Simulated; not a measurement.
# WS2 (√19×√19) on GaSe (√13×√13), twisted by 9.5° (WS2 trigonal-prismatic (1H); layers strained to one cell)

Level of theory: PBE+D3(BJ) (plane waves to 420 eV, PAW). Scalar-relativistic, without spin–orbit coupling; with elements this heavy it can move edges by tenths of an eV. Its k-point mesh 3×3×1, Fermi–Dirac width 0.01 eV. A dipole correction is on.

gap between facing atomic planes: 3.26 Å
step of the vacuum level across the stack (top less bottom): +0.01 eV
in-plane strain of WS2 against the same sheet relaxed alone: -1.3 %
interaction energy of the frozen layers: -21.6 meV/Å²
interaction energy without the D3 term at this geometry: +4.9 meV/Å²
PBE gap over the mesh and listed points off it: 1.81 eV
valence and conduction edges under the vacuum level of the lower face: 5.51 and 3.70 eV
valence and conduction offsets, upper less lower, from the shift of the potential inside the sheets: +0.20 and +0.11 eV
pair of offsets from the separate layers' vacuum levels: +0.17 and +0.07 eV
alignment: type II (staggered) by these offsets, which treat the layers' bands as rigid; in the stack itself the top valence state at Γ lies practically at the valence edge and is spread over both layers, somewhat more on GaSe, so the hole is not confined to WS2

```yaml
crystal:
  lattice:
    - [13.59622, 0.00000, 0.00000]
    - [-6.79811, 11.77468, 0.00000]
    - [0.00000, 0.00000, 29.14000]
  atoms:
    - { symbol: Se, position: [0.17937, 0.05125, 0.30664] }
    - { symbol: Se, position: [0.25685, 0.35860, 0.30676] }
    - { symbol: Se, position: [0.33333, 0.66667, 0.30693] }
    - { symbol: Se, position: [0.40999, 0.97491, 0.30676] }
    - { symbol: Se, position: [0.48756, 0.28223, 0.30664] }
    - { symbol: Se, position: [0.56492, 0.59001, 0.30676] }
    - { symbol: Se, position: [0.64140, 0.89824, 0.30676] }
    - { symbol: Se, position: [0.71777, 0.20533, 0.30664] }
    - { symbol: Se, position: [0.79467, 0.51244, 0.30664] }
    - { symbol: Se, position: [0.87187, 0.82063, 0.30664] }
    - { symbol: Se, position: [0.94875, 0.12813, 0.30664] }
    - { symbol: Se, position: [0.02509, 0.43508, 0.30676] }
    - { symbol: Se, position: [0.10176, 0.74315, 0.30676] }
    - { symbol: Ga, position: [0.12804, 0.17922, 0.34727] }
    - { symbol: Ga, position: [0.20485, 0.48647, 0.34703] }
    - { symbol: Ga, position: [0.28162, 0.79515, 0.34703] }
    - { symbol: Ga, position: [0.35882, 0.10325, 0.34731] }
    - { symbol: Ga, position: [0.43663, 0.41049, 0.34724] }
    - { symbol: Ga, position: [0.51353, 0.71838, 0.34703] }
    - { symbol: Ga, position: [0.58951, 0.02614, 0.34724] }
    - { symbol: Ga, position: [0.66667, 0.33333, 0.34743] }
    - { symbol: Ga, position: [0.74443, 0.64118, 0.34731] }
    - { symbol: Ga, position: [0.82078, 0.94882, 0.34727] }
    - { symbol: Ga, position: [0.89675, 0.25557, 0.34731] }
    - { symbol: Ga, position: [0.97386, 0.56337, 0.34724] }
    - { symbol: Ga, position: [0.05118, 0.87196, 0.34727] }
    - { symbol: Ga, position: [0.12795, 0.17887, 0.43122] }
    - { symbol: Ga, position: [0.20466, 0.48582, 0.43087] }
    - { symbol: Ga, position: [0.28115, 0.79534, 0.43087] }
    - { symbol: Ga, position: [0.35861, 0.10368, 0.43127] }
    - { symbol: Ga, position: [0.43726, 0.41059, 0.43116] }
    - { symbol: Ga, position: [0.51418, 0.71885, 0.43087] }
    - { symbol: Ga, position: [0.58941, 0.02667, 0.43116] }
    - { symbol: Ga, position: [0.66667, 0.33333, 0.43144] }
    - { symbol: Ga, position: [0.74506, 0.64139, 0.43127] }
    - { symbol: Ga, position: [0.82113, 0.94908, 0.43122] }
    - { symbol: Ga, position: [0.89632, 0.25494, 0.43127] }
    - { symbol: Ga, position: [0.97333, 0.56274, 0.43116] }
    - { symbol: Ga, position: [0.05092, 0.87205, 0.43122] }
    - { symbol: Se, position: [0.17909, 0.05110, 0.47201] }
    - { symbol: Se, position: [0.25738, 0.35852, 0.47127] }
    - { symbol: Se, position: [0.33333, 0.66667, 0.47028] }
    - { symbol: Se, position: [0.40928, 0.97497, 0.47131] }
    - { symbol: Se, position: [0.48769, 0.28248, 0.47212] }
    - { symbol: Se, position: [0.56569, 0.59072, 0.47131] }
    - { symbol: Se, position: [0.64148, 0.89885, 0.47127] }
    - { symbol: Se, position: [0.71752, 0.20521, 0.47212] }
    - { symbol: Se, position: [0.79479, 0.51231, 0.47212] }
    - { symbol: Se, position: [0.87201, 0.82091, 0.47201] }
    - { symbol: Se, position: [0.94890, 0.12799, 0.47201] }
    - { symbol: Se, position: [0.02503, 0.43431, 0.47131] }
    - { symbol: Se, position: [0.10115, 0.74262, 0.47127] }
    - { symbol: S, position: [0.33333, 0.66667, 0.58636] }
    - { symbol: S, position: [0.43853, 0.92820, 0.58531] }
    - { symbol: S, position: [0.28126, 0.03470, 0.58423] }
    - { symbol: S, position: [0.38526, 0.29886, 0.58420] }
    - { symbol: S, position: [0.48967, 0.56147, 0.58531] }
    - { symbol: S, position: [0.59490, 0.82286, 0.58534] }
    - { symbol: S, position: [0.54363, 0.19223, 0.58383] }
    - { symbol: S, position: [0.64860, 0.45637, 0.58383] }
    - { symbol: S, position: [0.75344, 0.71874, 0.58423] }
    - { symbol: S, position: [0.85889, 0.98172, 0.58398] }
    - { symbol: S, position: [0.70114, 0.08640, 0.58420] }
    - { symbol: S, position: [0.80777, 0.35140, 0.58383] }
    - { symbol: S, position: [0.91360, 0.61474, 0.58420] }
    - { symbol: S, position: [0.01828, 0.87716, 0.58398] }
    - { symbol: S, position: [0.96530, 0.24656, 0.58423] }
    - { symbol: S, position: [0.07180, 0.51033, 0.58531] }
    - { symbol: S, position: [0.17714, 0.77204, 0.58534] }
    - { symbol: S, position: [0.12284, 0.14111, 0.58398] }
    - { symbol: S, position: [0.22796, 0.40510, 0.58534] }
    - { symbol: W, position: [0.31613, 0.78962, 0.64047] }
    - { symbol: W, position: [0.42143, 0.05259, 0.63897] }
    - { symbol: W, position: [0.26307, 0.15777, 0.63856] }
    - { symbol: W, position: [0.36792, 0.42072, 0.63957] }
    - { symbol: W, position: [0.47349, 0.68387, 0.64047] }
    - { symbol: W, position: [0.57928, 0.94720, 0.63957] }
    - { symbol: W, position: [0.52614, 0.31555, 0.63836] }
    - { symbol: W, position: [0.63116, 0.57857, 0.63897] }
    - { symbol: W, position: [0.73677, 0.84181, 0.63902] }
    - { symbol: W, position: [0.84223, 0.10530, 0.63856] }
    - { symbol: W, position: [0.68445, 0.21059, 0.63836] }
    - { symbol: W, position: [0.78941, 0.47386, 0.63836] }
    - { symbol: W, position: [0.89470, 0.73693, 0.63856] }
    - { symbol: W, position: [0.00000, 0.00000, 0.63835] }
    - { symbol: W, position: [0.94741, 0.36884, 0.63897] }
    - { symbol: W, position: [0.05280, 0.63208, 0.63957] }
    - { symbol: W, position: [0.15819, 0.89496, 0.63902] }
    - { symbol: W, position: [0.10504, 0.26323, 0.63902] }
    - { symbol: W, position: [0.21038, 0.52651, 0.64047] }
    - { symbol: S, position: [0.33333, 0.66667, 0.69523] }
    - { symbol: S, position: [0.43968, 0.93125, 0.69433] }
    - { symbol: S, position: [0.28098, 0.03560, 0.69341] }
    - { symbol: S, position: [0.38607, 0.29723, 0.69339] }
    - { symbol: S, position: [0.49157, 0.56032, 0.69433] }
    - { symbol: S, position: [0.59781, 0.82519, 0.69435] }
    - { symbol: S, position: [0.54456, 0.19356, 0.69310] }
    - { symbol: S, position: [0.64900, 0.45544, 0.69310] }
    - { symbol: S, position: [0.75463, 0.71902, 0.69341] }
    - { symbol: S, position: [0.86023, 0.98281, 0.69318] }
    - { symbol: S, position: [0.70277, 0.08885, 0.69339] }
    - { symbol: S, position: [0.80644, 0.35100, 0.69310] }
    - { symbol: S, position: [0.91115, 0.61393, 0.69339] }
    - { symbol: S, position: [0.01719, 0.87742, 0.69318] }
    - { symbol: S, position: [0.96440, 0.24537, 0.69341] }
    - { symbol: S, position: [0.06875, 0.50843, 0.69433] }
    - { symbol: S, position: [0.17481, 0.77262, 0.69435] }
    - { symbol: S, position: [0.12258, 0.13977, 0.69318] }
    - { symbol: S, position: [0.22738, 0.40219, 0.69435] }
```
